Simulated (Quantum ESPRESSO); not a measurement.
Worked example: self-consistent single point of AgI (F-43m, 2 atoms in the cell) in Quantum ESPRESSO

Method of the run: PBE, PSlibrary ultrasoft (PBE) pseudopotentials (plane waves; Quantum ESPRESSO 7.5).

This input was run:

```fortran
&CONTROL
  calculation = 'scf',
  prefix = 'pwscf',
  outdir = './out',
  pseudo_dir = './',
  tprnfor = .true.,
  tstress = .true.,
/
&SYSTEM
  ibrav = 2,
  celldm(1) = 12.1936430123,
  nat = 2,
  ntyp = 2,
  ecutwfc = 50,
  ecutrho = 300,
  occupations = 'smearing',
  smearing = 'fermi-dirac',
  degauss = 0.000734986,
/
&ELECTRONS
  conv_thr = 1.0d-9,
/
ATOMIC_SPECIES
Ag   107.8682  Ag.pbe-n-rrkjus_psl.1.0.0.UPF
I    126.9045  I.pbe-n-rrkjus_psl.1.0.0.UPF
ATOMIC_POSITIONS {crystal}
Ag    0.0000000000    0.0000000000    0.0000000000
I     0.7500000000    0.7500000000    0.7500000000
K_POINTS {automatic}
9 9 9  0 0 0
```

The program printed (abridged):

```
     file Ag.pbe-n-rrkjus_psl.1.0.0.UPF: wavefunction(s)  5S renormalized
     file I.pbe-n-rrkjus_psl.1.0.0.UPF: wavefunction(s)  5S renormalized
     G-vector sticks info
     --------------------
     sticks:   dense  smooth     PW     G-vecs:    dense   smooth      PW
     Sum        1531    1027    313                39693    21595    3527

     bravais-lattice index     =            2
     lattice parameter (alat)  =      12.1936  a.u.
     unit-cell volume          =     453.2527 (a.u.)^3
     number of atoms/cell      =            2
     number of atomic types    =            2
     number of electrons       =        18.00
     number of Kohn-Sham states=           13
     kinetic-energy cutoff     =      50.0000  Ry
     charge density cutoff     =     300.0000  Ry
     scf convergence threshold =      1.0E-09
     mixing beta               =       0.7000
     number of iterations used =            8  plain     mixing
     Exchange-correlation= PBE
                           (   1   4   3   4   0   0   0)

     crystal axes: (cart. coord. in units of alat)
               a(1) = (  -0.500000   0.000000   0.500000 )
               a(2) = (   0.000000   0.500000   0.500000 )
               a(3) = (  -0.500000   0.500000   0.000000 )

     reciprocal axes: (cart. coord. in units 2 pi/alat)
               b(1) = ( -1.000000 -1.000000  1.000000 )
               b(2) = (  1.000000  1.000000  1.000000 )
               b(3) = ( -1.000000  1.000000 -1.000000 )

     ./Ag.pbe-n-rrkjus_psl.1.0.0.UPF
     Pseudo is Ultrasoft + core correction, Zval = 11.0
     Using radial grid of 1237 points,  6 beta functions with:
     Q(r) pseudized with 0 coefficients

     ./I.pbe-n-rrkjus_psl.1.0.0.UPF
     Pseudo is Ultrasoft + core correction, Zval =  7.0
     Using radial grid of 1247 points,  6 beta functions with:
     Q(r) pseudized with 0 coefficients

     atomic species   valence    mass     pseudopotential
     Ag               11.00   107.86820     Ag( 1.00)
     I                 7.00   126.90450     I ( 1.00)

     24 Sym. Ops. (no inversion) found

   Cartesian axes

     site n.     atom                  positions (alat units)
         1        Ag     tau(   1) = (   0.0000000   0.0000000   0.0000000  )
         2        I      tau(   2) = (  -0.7500000   0.7500000   0.7500000  )

     number of k points=    35  Fermi-Dirac smearing, width (Ry)=  0.0007
                       cart. coord. in units 2pi/alat
        k(    1) = (   0.0000000   0.0000000   0.0000000), wk =   0.0027435
        k(    2) = (  -0.1111111   0.1111111  -0.1111111), wk =   0.0219479
        k(    3) = (  -0.2222222   0.2222222  -0.2222222), wk =   0.0219479
   [... 32 lines left out ...]

     Dense  grid:    39693 G-vectors     FFT dimensions: (  48,  48,  48)

     Smooth grid:    21595 G-vectors     FFT dimensions: (  40,  40,  40)

     Initial potential from superposition of free atoms

     starting charge      17.9995, renormalised to      18.0000

     Self-consistent Calculation

     iteration #  1     ecut=    50.00 Ry     beta= 0.70
     Davidson diagonalization with overlap
     ethr =  1.00E-02,  avg # of iterations =  4.7

     Threshold (ethr) on eigenvalues was too large:
     Diagonalizing with lowered threshold

     Davidson diagonalization with overlap
     ethr =  1.56E-04,  avg # of iterations =  3.1

     total energy              =    -117.64752753 Ry
     estimated scf accuracy    <       0.02312852 Ry

     iteration #  2     ecut=    50.00 Ry     beta= 0.70
     Davidson diagonalization with overlap
     ethr =  1.28E-04,  avg # of iterations =  2.0

     total energy              =    -117.65233822 Ry
     estimated scf accuracy    <       0.02373534 Ry

     iteration #  3     ecut=    50.00 Ry     beta= 0.70
     Davidson diagonalization with overlap
     ethr =  1.28E-04,  avg # of iterations =  2.0

     total energy              =    -117.65767623 Ry
     estimated scf accuracy    <       0.00016377 Ry

   [... 3 blocks of this kind left out ...]

     iteration #  7     ecut=    50.00 Ry     beta= 0.70
     Davidson diagonalization with overlap
     ethr =  4.41E-10,  avg # of iterations =  2.1

     total energy              =    -117.65772779 Ry
     estimated scf accuracy    <          1.0E-09 Ry

     iteration #  8     ecut=    50.00 Ry     beta= 0.70
     Davidson diagonalization with overlap
     ethr =  5.66E-12,  avg # of iterations =  4.1

     End of self-consistent calculation

          k = 0.0000 0.0000 0.0000 (  2733 PWs)   bands (ev):

    -8.2087   0.3934   0.3934   0.3934   1.5892   1.5892   4.7287   4.7287
     4.7287   6.0581  10.4526  10.4526  10.4526

          k =-0.1111 0.1111-0.1111 (  2710 PWs)   bands (ev):

    -8.1748   0.3723   0.4158   0.4158   1.5863   1.5863   4.1376   4.6365
     4.6365   6.5923  10.2731  10.5990  10.5990

   [... 33 blocks of this kind left out ...]

     the Fermi energy is     5.8190 ev

!    total energy              =    -117.65772779 Ry
     estimated scf accuracy    <          1.1E-10 Ry
     smearing contrib. (-TS)   =      -0.00000000 Ry
     internal energy E=F+TS    =    -117.65772779 Ry

     The total energy is F=E-TS. E is the sum of the following terms:
     one-electron contribution =     -36.37400393 Ry
     hartree contribution      =      30.90857260 Ry
     xc contribution           =     -38.14349160 Ry
     ewald contribution        =     -74.04880486 Ry

     convergence has been achieved in   8 iterations

     Forces acting on atoms (cartesian axes, Ry/au):

     atom    1 type  1   force =    -0.00000000   -0.00000000    0.00000000
     atom    2 type  2   force =     0.00000000    0.00000000    0.00000000

     Total force =     0.000000     Total SCF correction =     0.000000

          total   stress  (Ry/bohr**3)                   (kbar)     P=       22.47
   0.00015276  -0.00000000  -0.00000000           22.47       -0.00       -0.00
  -0.00000000   0.00015276   0.00000000           -0.00       22.47        0.00
  -0.00000000   0.00000000   0.00015276           -0.00        0.00       22.47

   JOB DONE.
```

The run converged in 8 iterations.

The starting cell comes from a database of computed structures (which also holds hypothetical and non-ambient phases and stackings), without a prior relaxation at this level. Its lattice was rescaled by a random factor within 2.5 % of one.
